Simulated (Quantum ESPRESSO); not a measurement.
# Quantum ESPRESSO run on AlN (Fm-3m, 2 atoms in the cell): self-consistent single point

Method: LDA (PZ), PSlibrary ultrasoft (LDA) pseudopotentials (plane waves; Quantum ESPRESSO 7.5).

This input was run:

```fortran
&control
  calculation = 'scf'
  prefix = 'aln'
  outdir = './tmp'
  pseudo_dir = './'
  tprnfor = .true.
  tstress = .true.
/
&system
  ibrav = 0
  nat = 2
  ntyp = 2
  ecutwfc = 50
  ecutrho = 350
  occupations = 'fixed'
  nbnd = 8
/
&electrons
  conv_thr = 1.0e-11
  mixing_beta = 0.5
/
ATOMIC_SPECIES
Al    26.9815  Al.pz-n-rrkjus_psl.1.0.0.UPF
N     14.0070  N.pz-n-rrkjus_psl.1.0.0.UPF
ATOMIC_POSITIONS angstrom
Al    2.0446930000    2.0446930000    2.0446930000
N     0.0000000000    0.0000000000    0.0000000000
K_POINTS automatic
10 10 10  0 0 0
CELL_PARAMETERS angstrom
   0.0000000000     2.0446930000     2.0446930000
   2.0446930000     0.0000000000     2.0446930000
   2.0446930000     2.0446930000     0.0000000000
```

Output, abridged:

```
     Message from routine setup:
     using ibrav=0 with symmetry is DISCOURAGED, use correct ibrav instead
     G-vector sticks info
     --------------------
     sticks:   dense  smooth     PW     G-vecs:    dense   smooth      PW
     Sum         721     421    139                12675     5577    1037

     bravais-lattice index     =            0
     lattice parameter (alat)  =       5.4644  a.u.
     unit-cell volume          =     115.3748 (a.u.)^3
     number of atoms/cell      =            2
     number of atomic types    =            2
     number of electrons       =         8.00
     number of Kohn-Sham states=            8
     kinetic-energy cutoff     =      50.0000  Ry
     charge density cutoff     =     350.0000  Ry
     scf convergence threshold =      1.0E-11
     mixing beta               =       0.5000
     number of iterations used =            8  plain     mixing
     Exchange-correlation= LDA
                           (   1   1   0   0   0   0   0)

     crystal axes: (cart. coord. in units of alat)
               a(1) = (   0.000000   0.707107   0.707107 )
               a(2) = (   0.707107   0.000000   0.707107 )
               a(3) = (   0.707107   0.707107   0.000000 )

     reciprocal axes: (cart. coord. in units 2 pi/alat)
               b(1) = ( -0.707107  0.707107  0.707107 )
               b(2) = (  0.707107 -0.707107  0.707107 )
               b(3) = (  0.707107  0.707107 -0.707107 )

     ./Al.pz-n-rrkjus_psl.1.0.0.UPF
     Pseudo is Ultrasoft + core correction, Zval =  3.0
     Using radial grid of 1135 points,  6 beta functions with:
     Q(r) pseudized with 0 coefficients

     ./N.pz-n-rrkjus_psl.1.0.0.UPF
     Pseudo is Ultrasoft + core correction, Zval =  5.0
     Using radial grid of 1085 points,  4 beta functions with:
     Q(r) pseudized with 0 coefficients

     atomic species   valence    mass     pseudopotential
     Al                3.00    26.98150     Al( 1.00)
     N                 5.00    14.00700     N ( 1.00)

     48 Sym. Ops., with inversion, found

   Cartesian axes

     site n.     atom                  positions (alat units)
         1        Al     tau(   1) = (   0.7071068   0.7071068   0.7071068  )
         2        N      tau(   2) = (   0.0000000   0.0000000   0.0000000  )

     number of k points=    47
                       cart. coord. in units 2pi/alat
        k(    1) = (   0.0000000   0.0000000   0.0000000), wk =   0.0020000
        k(    2) = (   0.0707107   0.0707107  -0.0707107), wk =   0.0160000
        k(    3) = (   0.1414214   0.1414214  -0.1414214), wk =   0.0160000
   [... 44 lines left out ...]

     Dense  grid:    12675 G-vectors     FFT dimensions: (  36,  36,  36)

     Smooth grid:     5577 G-vectors     FFT dimensions: (  25,  25,  25)

     Initial potential from superposition of free atoms

     starting charge       7.9980, renormalised to       8.0000

     Self-consistent Calculation

     iteration #  1     ecut=    50.00 Ry     beta= 0.50
     Davidson diagonalization with overlap
     ethr =  1.00E-02,  avg # of iterations =  4.0

     total energy              =     -25.63659057 Ry
     estimated scf accuracy    <       0.42478712 Ry

     iteration #  2     ecut=    50.00 Ry     beta= 0.50
     Davidson diagonalization with overlap
     ethr =  5.31E-03,  avg # of iterations =  2.0

     total energy              =     -25.75483767 Ry
     estimated scf accuracy    <       0.04886326 Ry

     iteration #  3     ecut=    50.00 Ry     beta= 0.50
     Davidson diagonalization with overlap
     ethr =  6.11E-04,  avg # of iterations =  1.6

     total energy              =     -25.76197175 Ry
     estimated scf accuracy    <       0.00245111 Ry

   [... 5 blocks of this kind left out ...]

     iteration #  9     ecut=    50.00 Ry     beta= 0.50
     Davidson diagonalization with overlap
     ethr =  2.21E-11,  avg # of iterations =  2.5

     total energy              =     -25.76227534 Ry
     estimated scf accuracy    <          1.2E-10 Ry

     iteration # 10     ecut=    50.00 Ry     beta= 0.50
     Davidson diagonalization with overlap
     ethr =  1.48E-12,  avg # of iterations =  2.4

     End of self-consistent calculation

          k = 0.0000 0.0000 0.0000 (   701 PWs)   bands (ev):

    -6.7006  10.4218  10.4218  10.4218  15.6863  22.3700  22.3700  22.3700

          k = 0.0707 0.0707-0.0707 (   697 PWs)   bands (ev):

    -6.4995   9.4157  10.3056  10.3056  16.3136  21.4780  22.6477  22.6477

   [... 45 blocks of this kind left out ...]

     highest occupied, lowest unoccupied level (ev):    10.4218   14.5626

!    total energy              =     -25.76227534 Ry
     estimated scf accuracy    <          1.7E-13 Ry

     The total energy is the sum of the following terms:
     one-electron contribution =       2.71482099 Ry
     hartree contribution      =       4.52834412 Ry
     xc contribution           =      -8.60304652 Ry
     ewald contribution        =     -24.40239393 Ry

     convergence has been achieved in  10 iterations

     Forces acting on atoms (cartesian axes, Ry/au):

     atom    1 type  1   force =     0.00000000    0.00000000    0.00000000
     atom    2 type  2   force =     0.00000000    0.00000000    0.00000000

     Total force =     0.000000     Total SCF correction =     0.000000

          total   stress  (Ry/bohr**3)                   (kbar)     P=     -138.43
  -0.00094101   0.00000000   0.00000000         -138.43        0.00        0.00
   0.00000000  -0.00094101   0.00000000            0.00     -138.43        0.00
   0.00000000   0.00000000  -0.00094101            0.00        0.00     -138.43

   JOB DONE.
```

The run converged in 10 iterations.

The starting cell comes from a database of computed structures (which also holds hypothetical and non-ambient phases and stackings), without a prior relaxation at this level. Its lattice was rescaled by up to half a per cent. With a pressure of about -14 GPa the cell is away from its equilibrium volume at this level.
